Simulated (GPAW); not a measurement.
## GPAW run on BaTiO₃ (Pm-3m, 5 atoms in the cell): self-consistent single point

Method of the run: PBE, GPAW PAW datasets PBE (gpaw-data 1.0.1) (plane waves; GPAW 25.7.0).

Input:

```python
from ase import Atoms
from ase.units import GPa
from gpaw import GPAW, PW, FermiDirac

atoms = Atoms(['Ba', 'Ti', 'O', 'O', 'O'],
              cell=[[4.033329, 0.000000, 0.000000],
                    [0.000000, 4.033329, 0.000000],
                    [0.000000, 0.000000, 4.033329]],
              positions=[[2.016665, 2.016665, 2.016665],
                         [0.000000, 0.000000, 0.000000],
                         [2.016665, 0.000000, 0.000000],
                         [0.000000, 2.016665, 0.000000],
                         [0.000000, 0.000000, 2.016665]],
              pbc=True)

calc = GPAW(mode=PW(950),
            xc='PBE',
            kpts={'size': (6, 6, 6), 'gamma': True},
            occupations=FermiDirac(0.01),
            nbands=-8,
            convergence={'forces': 0.001, 'bands': -6},
            symmetry={'symmorphic': False, 'tolerance': 0.0005},
            maxiter=120,
            txt='-')

atoms.calc = calc

energy = atoms.get_potential_energy()
print('Energy (eV):', round(energy, 6))
forces = atoms.get_forces()
print('Forces (eV/Ang):')
print(forces.round(5))
stress = atoms.get_stress()
print('Stress (GPa, Voigt):', (stress / GPa).round(4))
```

The program printed (abridged):

```
Input parameters:
  convergence: {bands: -6,
                forces: 0.001}
  kpts: {gamma: True,
         size: (6, 6, 6)}
  maxiter: 120
  mode: {ecut: 950.0,
         name: pw}
  nbands: -8
  occupations: {fixmagmom: False,
                name: fermi-dirac,
                width: 0.01}
  symmetry: {symmorphic: False,
             tolerance: 0.0005}
  xc: PBE

species:
  Ba:
    name: Barium
    Z: 56.0
    valence: 10
    core: 46
    charge: 0.0
    file: Ba.PBE.gz

    # Using partial waves for Ba as LCAO basis

  Ti:
    name: Titanium
    Z: 22.0
    valence: 12
    core: 10
    charge: 0.0
    file: Ti.PBE.gz

    # Using partial waves for Ti as LCAO basis

  O:
    name: Oxygen
    Z: 8.0
    valence: 6
    core: 2
    charge: 0.0
    file: O.PBE.gz

    # Using partial waves for O as LCAO basis

Reference energy: -250624.413696  # eV

Spin-paired calculation

Convergence criteria:
 Maximum [total energy] change in last 3 cyles: 0.0005 eV / valence electron
 Maximum integral of absolute [dens]ity change: 0.0001 electrons / valence electron
 Maximum integral of absolute [eigenst]ate change: 4e-08 eV^2 / valence electron
 Maximum change in the atomic [forces] across last 2 cycles: 0.001 eV/Ang OR
Maximum error relative to the maximum force is below inf
 Maximum number of scf [iter]ations: 120

Symmetries present (total): 48
Symmetries with fractional translations: 0
216 k-points: 6 x 6 x 6 Monkhorst-Pack grid + [1/12,1/12,1/12]
20 k-points in the irreducible part of the Brillouin zone
       k-points in crystal coordinates                weights
   0:     0.00000000    0.00000000    0.00000000          1/216
   1:     0.16666667    0.00000000    0.00000000          6/216
   2:     0.16666667    0.16666667    0.00000000         12/216
   [... 7 lines left out ...]
          ...
  19:     0.50000000    0.50000000    0.50000000          1/216

Wave functions: Plane wave expansion
  Cutoff energy: 950.000 eV
  Number of coefficients (min, max): 4272, 4388
  Pulay-stress correction: 0.000000 eV/Ang^3 (de/decut=0.000000)

Occupation numbers: Fermi-Dirac:
  width: 0.0100  # eV

Eigensolver

Densities:
  Coarse grid: 30*30*30 grid
  Fine grid: 60*60*60 grid
  Total Charge: 0.000000

Density mixing:
  Method: separate
  Backend: pulay
  Linear mixing parameter: 0.05
  old densities: 5
  Damping of long wavelength oscillations: 50

Hamiltonian:
  XC and Coulomb potentials evaluated on a 60*60*60 grid
  External potential:
    NoExternalPotential

XC parameters: PBE with 2 nearest neighbor stencil

Number of atoms: 5
Number of atomic orbitals: 30
Number of bands in calculation: 28
Number of valence electrons: 40
Bands to converge: 22

Density initialized from atomic densities
  28 bands from LCAO basis set

Atomic positions and initial magnetic moments

Positions:
   0 Ba     2.016665    2.016665    2.016665    ( 0.0000,  0.0000,  0.0000)
   1 Ti     0.000000    0.000000    0.000000    ( 0.0000,  0.0000,  0.0000)
   2 O      2.016665    0.000000    0.000000    ( 0.0000,  0.0000,  0.0000)
   3 O      0.000000    2.016665    0.000000    ( 0.0000,  0.0000,  0.0000)
   4 O      0.000000    0.000000    2.016665    ( 0.0000,  0.0000,  0.0000)

Unit cell:
           periodic     x           y           z      points  spacing
  1. axis:    yes    4.033329    0.000000    0.000000    30     0.1344
  2. axis:    yes    0.000000    4.033329    0.000000    30     0.1344
  3. axis:    yes    0.000000    0.000000    4.033329    30     0.1344

  Lengths:   4.033329   4.033329   4.033329
  Angles:   90.000000  90.000000  90.000000

Effective grid spacing dv^(1/3) = 0.1344

     iter     time        total  log10-change:
                         energy   eigst   dens  force
iter:   1 --:--:--   -44.958109   +0.48
iter:   2 --:--:--   -43.139916   -0.61  -0.94
iter:   3 --:--:--   -39.525055   -0.25  -1.02
iter:   4 --:--:--   -39.586933   -1.47  -1.38
iter:   5 --:--:--   -39.583661   -1.67  -1.42
iter:   6 --:--:--   -39.559608   -1.59  -1.91
iter:   7 --:--:--   -39.572005   -2.04  -2.12
iter:   8 --:--:--   -39.531500   -2.28  -1.99
iter:   9 --:--:--   -39.531337   -3.11  -2.87
iter:  10 --:--:--   -39.531269c  -3.82  -2.92
iter:  11 --:--:--   -39.531183c  -3.74  -2.97
iter:  12 --:--:--   -39.531241c  -4.16  -3.08
iter:  13 --:--:--   -39.531231c  -5.27  -3.44
iter:  14 --:--:--   -39.531138c  -5.34  -3.48
iter:  15 --:--:--   -39.531112c  -5.56  -3.69
iter:  16 --:--:--   -39.531105c  -5.95  -3.83
iter:  17 --:--:--   -39.531095c  -5.76  -3.97
iter:  18 --:--:--   -39.531092c  -6.00  -4.40c
iter:  19 --:--:--   -39.531092c  -6.89  -4.55c
iter:  20 --:--:--   -39.531093c  -7.24  -4.59c
iter:  21 --:--:--   -39.531093c  -7.90c -4.66c
iter:  22 --:--:--   -39.531093c  -8.45c -4.68c -19.74c

Converged after 22 iterations.

Dipole moment: (0.000009, 0.000009, 0.000009) |e|*Ang

Energy contributions relative to reference atoms: (reference = -250624.413696)

Kinetic:        +40.229031
Potential:      -43.887899
External:        +0.000000
XC:             -36.699757
Entropy (-ST):   -0.000000
Local:           +0.827532
SIC:             +0.000000
--------------------------
Free energy:    -39.531093
Extrapolated:   -39.531093

Showing only first 2 kpts
 Kpt  Band  Eigenvalues  Occupancy
  0    18      7.25076    2.00000
  0    19      7.25076    2.00000
  0    20      9.14407    0.00000
  0    21      9.14407    0.00000

  1    18      7.07370    2.00000
  1    19      7.07370    2.00000
  1    20      9.17883    0.00000
  1    21      9.64335    0.00000

Fermi level: 8.02849

Gap: 1.736 eV
Transition (v -> c):
  (s=0, k=19, n=19, [0.50, 0.50, 0.50]) -> (s=0, k=0, n=20, [0.00, 0.00, 0.00])
Direct/indirect transitions are different
Direct gap: 1.893 eV
Transition at: (s=0, k=0, n=19, [0.00, 0.00, 0.00])
Energy (eV): -39.531093

Forces in eV/Ang:
  0 Ba    0.00000    0.00000    0.00000
  1 Ti   -0.00000   -0.00000   -0.00000
  2 O    -0.00000   -0.00000   -0.00000
  3 O    -0.00000   -0.00000   -0.00000
  4 O    -0.00000   -0.00000   -0.00000

Stress tensor:
     0.001627    -0.000000     0.000000
    -0.000000     0.001627     0.000000
     0.000000     0.000000     0.001627
Stress (GPa, Voigt): [ 0.2606  0.2606  0.2606  0.      0.     -0.    ]
```

The run converged in 22 iterations. This is the cubic, paraelectric high-temperature phase. Its forces vanish by symmetry, which doesn't make it a minimum: at low temperature BaTiO₃ is ferroelectric, with Ti off centre. GPAW prints stress with tension positive.

The starting cell comes from a database of computed structures (which also holds hypothetical and non-ambient phases and stackings), without a prior relaxation at this level. Its lattice was rescaled by a random factor within 2.5 % of one.

Cost on one core of a shared machine: roughly 50 s.
